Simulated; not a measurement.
The structure below was relaxed with PBEsol, PAW, 420 eV (no SOC).

Space group Pmmm (No. 47); a = 3.5701 Å, b = 5.1367 Å, c = 7.4580 Å, α = β = γ = 90.00°

```json
[
 {"atom": "Te", "site": "1a", "symmetry": "mmm", "x": "0.0000", "y": "0.0000", "z": "0.0000"},
 {"atom": "Te", "site": "2t", "symmetry": "mm2", "x": "0.5000", "y": "0.5000", "z": "0.2583"},
 {"atom": "S", "site": "1c", "symmetry": "mmm", "x": "0.0000", "y": "0.0000", "z": "0.5000"},
 {"atom": "Be", "site": "1e", "symmetry": "mmm", "x": "0.0000", "y": "0.5000", "z": "0.0000"},
 {"atom": "Be", "site": "2s", "symmetry": "mm2", "x": "0.5000", "y": "0.0000", "z": "0.3016"},
 {"atom": "Be", "site": "1g", "symmetry": "mmm", "x": "0.0000", "y": "0.5000", "z": "0.5000"}
]
```

Task: Write out a cell with all atoms.

Result: 
```
Be4Te3S
1.0
    3.57015     0.00000     0.00000
    0.00000     5.13667     0.00000
    0.00000     0.00000     7.45802
Te S Be
3 1 4
Direct
  0.00000   0.00000   0.00000
  0.50000   0.50000   0.74170
  0.50000   0.50000   0.25830
  0.00000   0.00000   0.50000
  0.00000   0.50000   0.00000
  0.50000   0.00000   0.69843
  0.00000   0.50000   0.50000
  0.50000   0.00000   0.30157
```
This is the conventional cell.

These are small ordered cells, not random alloys; other orderings at the same x differ. No phonon test of stability was made. The final runs are not spin-polarised. The cell is hypothetical: it was made from BeTe in the rocksalt structure, whereas BeTe is zinc blende at ambient pressure, by this change: x(S) = 0.25, 8 atoms, Pmmm.
